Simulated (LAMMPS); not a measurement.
Consider a symmetric tilt boundary about [1-10] in Al (fcc), boundary plane (223) of one grain on (-2-23) of the other (0 K).

All values are model results, not measurements: classical force field (static), pair style eam, file Al_jnp.eam; code LAMMPS.

The boundary energy (lowest found) is 0.379 J/m². The excess volume is 0.02 Å and the Σ comes out as 17. The rotation about the axis is 86.63 ° and the disorientation (full cubic symmetry) is 61.93 °. The largest excess energy of an atom comes out as 0.10 eV and the lattice constant at 0 K is 3.988 Å. The cost comes out as very roughly 100 core-seconds.

Potential: file Al_jnp.eam of the LAMMPS distribution; its header cites Jacobsen, Norskov and Puska, Phys Rev B, 35, 7423 (1987).
